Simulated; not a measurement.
A structure of (SnTe)6/(GeTe)6 rock salt (001) superlattice on GeTe (GeTe held in this type, which need not be the stable form) off equilibrium:

```xyz
24
Lattice="4.2476 0.0000 0.0000 0.0000 4.2476 0.0000 0.0000 0.0000 38.1177" Properties=species:S:1:pos:R:3 pbc="T T T"
Sn     0.0000     0.0000     0.0000
Te     2.1238     2.1238     0.0000
Sn     2.1238     2.1238     3.3466
Te     0.0000     0.0000     3.3466
Sn     0.0000     0.0000     6.6931
Te     2.1238     2.1238     6.6931
Sn     2.1238     2.1238    10.0397
Te     0.0000     0.0000    10.0397
Sn     0.0000     0.0000    13.3862
Te     2.1238     2.1238    13.3862
Sn     2.1238     2.1238    16.7328
Te     0.0000     0.0000    16.7328
Ge     0.0000     0.0000    19.9093
Te     2.1238     2.1238    19.9093
Ge     2.1238     2.1238    22.9157
Te     0.0000     0.0000    22.9157
Ge     0.0000     0.0000    25.9221
Te     2.1238     2.1238    25.9221
Ge     2.1238     2.1238    28.9285
Te     0.0000     0.0000    28.9285
Ge     0.0000     0.0000    31.9349
Te     2.1238     2.1238    31.9349
Ge     2.1238     2.1238    34.9413
Te     0.0000     0.0000    34.9413
```

Method: PBE (plane waves to 420 eV, PAW). Scalar-relativistic, without spin–orbit coupling. Its k-point mesh 7×7×1, Fermi–Dirac width 0.01 eV.

### Question
What forces act on the atoms (eV/Å, in the order given), and what is the pressure?

### Answer
```
atom     Fx     Fy      Fz
----  -----  -----  ------
Sn1   0.000  0.000   0.024
Te2   0.000  0.000   0.030
Sn3   0.000  0.000   0.000
Te4   0.000  0.000   0.062
Sn5   0.000  0.000  -0.017
Te6   0.000  0.000   0.013
Sn7   0.000  0.000   0.017
Te8   0.000  0.000  -0.013
Sn9   0.000  0.000   0.000
Te10  0.000  0.000  -0.062
Sn11  0.000  0.000  -0.024
Te12  0.000  0.000  -0.030
Ge13  0.000  0.000  -0.004
Te14  0.000  0.000  -0.070
Ge15  0.000  0.000  -0.013
Te16  0.000  0.000  -0.128
Ge17  0.000  0.000   0.036
Te18  0.000  0.000  -0.031
Ge19  0.000  0.000  -0.036
Te20  0.000  0.000   0.031
Ge21  0.000  0.000   0.013
Te22  0.000  0.000   0.128
Ge23  0.000  0.000   0.004
Te24  0.000  0.000   0.070
```

Pressure: 2.95 GPa.
